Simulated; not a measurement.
Base system: AlP in the zinc blende structure (space group F-43m, No. 216; a = 5.507 Å). Axes: x, y, z lie along the cube axes.

All numbers come from PBE, PAW, 420 eV (no spin-orbit coupling), earlier PAW set.

Before the change:

The valence-band top at Γ is 0.00, 0.00, 0.00 eV.

The change: uniaxial stress, 5 GPa compression along z; all other stress components relax to zero.

### Question
What does the calculation give for the valence-band top at Γ and strain response after the change?

### Answer
The valence-band top at Γ (three highest levels, from the VBM) becomes 0.00, -0.40, -0.40 eV (base: 0.00, 0.00, 0.00 eV); the strain response (xx, yy, zz) is (+2.54, +2.54, −7.12) %.

The levels and masses belong to the bands next to the band gap. Beyond what the load breaks, stability against distortions was not tested.
